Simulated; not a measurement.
An input (LDA (PAW; 420 eV plane waves; without spin-orbit coupling)):

Input:
```yaml
crystal:
  lattice:
    - [-2.5736057002, 2.6532017528, 5.1898974811]
    - [2.5736057002, -2.6532017528, 5.1898974811]
    - [2.5736057002, 2.6532017528, -5.1898974811]
  atoms:
    - { symbol: Zn, position: [0, 0, 0] }
    - { symbol: Zn, position: [0.75, 0.25, 0.5] }
    - { symbol: Si, position: [0.5, 0.5, 0] }
    - { symbol: Si, position: [0.25, 0.75, 0.5] }
    - { symbol: P, position: [0.875, 0.8620810812, 0.4870810812] }
    - { symbol: P, position: [0.1379189188, 0.625, 0.0129189188] }
    - { symbol: P, position: [0.375, 0.3879189188, 0.5129189188] }
    - { symbol: P, position: [0.6120810812, 0.125, 0.9870810812] }
basis: { ecutwfc: 420, ecutrho_ratio: 4, xc_grid: 2, fft_grid_basis: typed }
kpoints: { mp_grid: { grid: [9, 9, 9] } }
hamiltonian:
  xc: lda
  dispersion: none
  pseudopotentials: { kind: paw }
scf: { occupations: { method: fermi_dirac, width: 0.05 }, convergence: { dr2_threshold: 0.0000000008 } }
relax: { f_tol: 0.005, max_steps: 50 }
output: { forces: true, stress: true }
checkpoint: { write: state.ck, write_every: 1000 }
```

Question: Which symmetry and how many k-points will the program report, and about how many plane waves at Γ?

Answer: Space group I212121 (ITA 24) with 4 operations, k-points 125 of 729, and 2793 plane waves at Γ.

Question: And the final pressure?

Answer: 3.16 GPa (compression positive).

The cells carry an imposed strain or load. No phonon test of stability was made. The cell was made from ZnSiP$_{2}$ in the chalcopyrite structure (space group I-42d, No. 122) by this change: uniaxial strain ε_xx = −3.00 %.
